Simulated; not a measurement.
An input (PBEsol (PAW, no spin-orbit coupling), earlier PAW set):

Input:
```yaml
crystal:
  lattice:
    - [-1.9868588785, 1.9868588785, 1.9868588785]
    - [1.9868588785, -1.9868588785, 1.9868588785]
    - [1.9868588785, 1.9868588785, -1.9868588785]
  atoms:
    - { symbol: Y, position: [0, 0, 0] }
basis: { ecutwfc: 420, ecutrho_ratio: 4, xc_grid: 2, fft_grid_basis: typed }
kpoints: { mp_grid: { grid: [16, 16, 16] } }
hamiltonian:
  xc: pbesol
  dispersion: none
  pseudopotentials: { paw: { folder: ./paw }, kind: paw }
scf: { occupations: { method: fermi_dirac, width: 0.05 }, convergence: { dr2_threshold: 0.0000000001 } }
output: { forces: true, stress: true }
checkpoint: { write: state.ck, write_every: 1000 }
```

Q: Which symmetry and how many k-points will the program report, and about how many plane waves at Γ?

A: Space group Im-3m (ITA 229) with 48 operations, k-points 145 of 4096, and 627 plane waves at Γ.

Stability against distortions was not tested. The final runs are not spin-polarised. The cell was made from Nb by this change: Nb → Y; the result is bcc yttrium, known as the element's high-temperature phase (at room temperature Y is hcp).
